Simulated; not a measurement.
Start from As in the A7 type structure (space group R-3m, No. 166; layered).

As is taken in the trigonal space group R-3m, hexagonal axes (No. 166), Pearson symbol hR2. Lattice parameters: a = b = 3.7611 Å, c = 10.7335 Å, α = β = 90.00°, γ = 120.00°. As on 6c sees 3 As at 2.517 Å (trigonal pyramidal). (Neighbours: up to the widest gap in distance over summed covalent radii, below 1.35, at either atom.)
(The calculation used a cell of 2 atoms; values per cell refer to that cell.)

Calculations: DFT with r2SCAN+rVV10, PAW potentials and a 500 eV plane-wave cutoff, no spin-orbit coupling.

One change was made to it. Results:

| quantity | base | after |
|---|---|---|
| shortest interatomic distance | 2.517 Å | 3.062 Å |
| density | 5.68 g/cm³ | 7.20 g/cm³ |

Question: Name the change that was made.
A. As → In
B. As → Bi
C. As → Ge
D. As → Pb

Answer: A, As → In. For comparison, the density in the other runs: As → Ge gives 6.33 g/cm³; As → Bi gives 9.78 g/cm³; As → Pb gives 10.66 g/cm³.

Spin-orbit coupling, missing from the scalar runs, can matter with Bi. No phonon test of stability was made. As relaxed here, Ge is a hypothetical phase, not in the database extracts checked. For In in this form, whether it has been made was not checked. In, Ge (to Pm-3m) and Pb changed shape or symmetry markedly on relaxing and may have left the parent's structure type. This is not the structure that In has at room temperature and ambient pressure. This is not the structure that Pb has at room temperature and ambient pressure.
